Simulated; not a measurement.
## Response to strain in Li

Take Li in the bcc (W type) structure (space group Im-3m, No. 229; a = 3.4775 Å; relaxed with 0.1 eV smearing) as the base. Axes: x, y, z lie along the cube axes.

Strains are applied to the cell and any free atomic positions relax; under biaxial strain the out-of-plane vector relaxes too.

The values are results of an electronic-structure code, r2SCAN, PAW, cutoff 500 eV, no spin-orbit coupling, not measurements.

Notes on the quantities. energy relative to the base: free energy F; pressure: mean of the normal stresses, compression positive.

```json
[
 {"variant": "base", "volume per atom": "21.03 Å³", "energy relative to the base": "0 meV/atom", "pressure": "0.0 GPa"},
 {"variant": "biaxial strain −1.28 %, plane normal [001], relaxed out of plane", "volume per atom": "20.99 Å³", "energy relative to the base": "+0.1 meV/atom", "pressure": "0.0 GPa"},
 {"variant": "isotropic strain −0.91 %", "volume per atom": "20.46 Å³", "energy relative to the base": "?", "pressure": "?"},
 {"variant": "uniaxial strain ε_xx = +1.25 %", "volume per atom": "21.29 Å³", "energy relative to the base": "+0.1 meV/atom", "pressure": "-0.2 GPa"},
 {"variant": "uniaxial strain ε_yy = +0.69 %", "volume per atom": "21.17 Å³", "energy relative to the base": "0.0 meV/atom", "pressure": "-0.1 GPa"},
 {"variant": "tensor shear ε_xy = +0.42 %", "volume per atom": "21.03 Å³", "energy relative to the base": "0.0 meV/atom", "pressure": "0.0 GPa"}
]
```

Task: What belongs in the blanks?

Result: 
- isotropic strain −0.91 %, energy relative to the base: +0.7 meV/atom
- isotropic strain −0.91 %, pressure: 0.4 GPa

Whether these cells are dynamically stable was not tested.
